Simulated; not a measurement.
Consider interstitial H in zinc-blende AlSb, charge state -1. Method: PBE, PAW (plane waves to 420 eV).

Settings: 64 host sites, the relaxed PBE lattice, one k-point at (0.250, 0.250, 0.250), smearing 0.01 eV, spin-restricted, no image-charge correction. No zero-point or tunnelling terms. Spin-orbit coupling is left out. The charge state is imposed; whether it is stable for some Fermi level was not computed. Sites that were not tried may lie lower.

Barriers: single points on a 2×2×2 k-point mesh shifted by half a step at the bands' geometries (they differ from the bands' own by up to 0.13 eV, and are uncertain by about as much).

A. a concerted move, in which H travels most; the atom moves 2.06 Å along (-0.07, -0.07, -0.32) of the unit cell; the moving atom starts with neighbours Al at 1.69 Å and ends with Al at 1.60 Å; saddle order not checked, on a symmetry element.
B. a concerted move, in which H travels most; the atom moves 2.04 Å along (0.07, 0.07, 0.31) of the unit cell; the moving atom starts with neighbours Al at 1.60 Å and ends with Al at 1.69 Å; saddle order not checked, on a symmetry element.

A band can be held on a symmetry element, so unchecked saddle points there may be too high.

**Question.** Order them by forward barrier (lowest first) at the level PBE, PAW.

**Answer.** B (0.12 eV), A (1.26 eV). The two are in essence one move run in opposite directions: B starts from the site that lies 1.13 eV higher, and A has to climb to it.
